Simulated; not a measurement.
An input for SiC/GaN (001) superlattice on GaN, mixed-anion interfaces in a 1x2 pattern (GaN held in this type, which need not be the stable form):

Input:
```yaml
crystal:
  lattice:
    - [3.216332748, 0.0, 0.0]
    - [0.0, 6.432665395, 0.0]
    - [0.0, 0.0, 26.421305803]
  atoms:
    - { symbol: N, position: [0.5, 0.0, 1.003606305] }
    - { symbol: C, position: [0.5, 0.5, 0.002482985] }
    - { symbol: Si, position: [0.5, 0.253032798, 0.04046227] }
    - { symbol: Si, position: [0.5, 0.746967202, 0.04046227] }
    - { symbol: C, position: [0.0, 0.245486606, 0.080355353] }
    - { symbol: C, position: [0.0, 0.754513394, 0.080355353] }
    - { symbol: Si, position: [0.0, 0.0, 0.121385592] }
    - { symbol: Si, position: [0.0, 0.5, 0.120025952] }
    - { symbol: C, position: [0.5, 0.0, 0.161648509] }
    - { symbol: C, position: [0.5, 0.5, 0.160510279] }
    - { symbol: Si, position: [0.5, 0.250671936, 0.20140187] }
    - { symbol: Si, position: [0.5, 0.749328064, 0.20140187] }
    - { symbol: C, position: [0.0, 0.251158482, 0.241724348] }
    - { symbol: C, position: [0.0, 0.748841518, 0.241724348] }
    - { symbol: Si, position: [0.0, 0.0, 0.281730076] }
    - { symbol: Si, position: [0.0, 0.5, 0.282360604] }
    - { symbol: C, position: [0.5, 0.0, 0.321853767] }
    - { symbol: C, position: [0.5, 0.5, 0.322889788] }
    - { symbol: Si, position: [0.5, 0.248331956, 0.362748834] }
    - { symbol: Si, position: [0.5, 0.751668044, 0.362748834] }
    - { symbol: C, position: [0.0, 0.2475656, 0.403088015] }
    - { symbol: C, position: [0.0, 0.7524344, 0.403088015] }
    - { symbol: Si, position: [0.0, 0.0, 0.442392284] }
    - { symbol: Si, position: [0.0, 0.5, 0.443659741] }
    - { symbol: N, position: [0.5, 0.0, 0.479791772] }
    - { symbol: C, position: [0.5, 0.5, 0.480604203] }
    - { symbol: Ga, position: [0.5, 0.256391729, 0.526459096] }
    - { symbol: Ga, position: [0.5, 0.743608271, 0.526459096] }
    - { symbol: N, position: [0.0, 0.245488147, 0.569724612] }
    - { symbol: N, position: [0.0, 0.754511853, 0.569724612] }
    - { symbol: Ga, position: [0.0, 0.0, 0.613443917] }
    - { symbol: Ga, position: [0.0, 0.5, 0.612156051] }
    - { symbol: N, position: [0.5, 0.0, 0.65639661] }
    - { symbol: N, position: [0.5, 0.5, 0.655254294] }
    - { symbol: Ga, position: [0.5, 0.250819377, 0.698870047] }
    - { symbol: Ga, position: [0.5, 0.749180623, 0.698870047] }
    - { symbol: N, position: [0.0, 0.251154103, 0.741906354] }
    - { symbol: N, position: [0.0, 0.748845897, 0.741906354] }
    - { symbol: Ga, position: [0.0, 0.0, 0.784636158] }
    - { symbol: Ga, position: [0.0, 0.5, 0.785245553] }
    - { symbol: N, position: [0.5, 0.0, 0.827496363] }
    - { symbol: N, position: [0.5, 0.5, 0.828483556] }
    - { symbol: Ga, position: [0.5, 0.248728258, 0.871017847] }
    - { symbol: Ga, position: [0.5, 0.751271742, 0.871017847] }
    - { symbol: N, position: [0.0, 0.24751337, 0.914053438] }
    - { symbol: N, position: [0.0, 0.75248663, 0.914053438] }
    - { symbol: Ga, position: [0.0, 0.0, 0.956436354] }
    - { symbol: Ga, position: [0.0, 0.5, 0.958285717] }
basis:
  ecutwfc: 500
  ecutrho_ratio: 4
  xc_grid: 4
kpoints:
  mp_grid: { grid: [7, 4, 1] }
hamiltonian:
  xc: r2scan
  dispersion: none
  pseudopotentials: { kind: paw }
scf:
  n_extra_bands: 22
  occupations: { method: fermi_dirac, width: 0.01 }
  convergence: { dr2_threshold: 0.000000001 }
output:
  eigenstates:
    kpoints:
      - [0, 0, 0]
      - [0, 0, 0.5]
      - [0.5, 0.5, 0]
    e_range: [-4, 6]
    localisation: true
  eigenvalues: true
```

Level of theory: r2SCAN (plane waves to 500 eV, PAW). Spin–orbit coupling is left out. Its k-point mesh 7×4×1, Fermi–Dirac width 0.01 eV.

### Question
What does the end of the output print (band table and long remarks left out, numbers rounded to eight decimals)?

### Answer
```
SCF converged after 11 iterations
Free energy (F): -60810.387909 eV
Harris-Foulkes:  -60810.387909 eV  (|F-HF|=5.09e-11)
Internal energy: -60810.387909 eV  (E = F + TS)
E sigma→0 (E₀):  -60810.387909 eV
Fermi energy:    10.099686 eV
--- Per-component energies (eV) ---
  E_band       = -63.290030
  E_kinetic    = 4539.160709
  E_local      = -83386.315637  (includes V_loc(G=0)·N_el)
  E_nonlocal   = 6304.236644
  E_hartree    = 40482.833830
  E_xc         = -2657.363535
  E_vxc        = -3119.931399  (∫ρ·V_xc dr)
  E_paw        = -33082.466432  (= ΣΔE_a)
  E_vpaw       = -5526.511839  (= ΣTr[D̂ρ^β])
  E_aug_tail   = -0.000137  (compensation charges beyond the density's cutoff)
  E_vtau       = 160.404017  (kinetic-family band-sum trace: ∫τ·v_τ [+ j·A + Jᵃ·Aᵃ] dr)
  E_ewald      = 6998.932743
  E_core_change = -9.406094  (= ΣΔE_core)
  E_smearing   = 0.000000  (= −TS)
  E_closure    = 0.000000  (closes the sum)
  Σ components = -60810.387909   (vs F -60810.387909, Δ=0.00e0)
```

Cost: roughly 4 core-minutes.
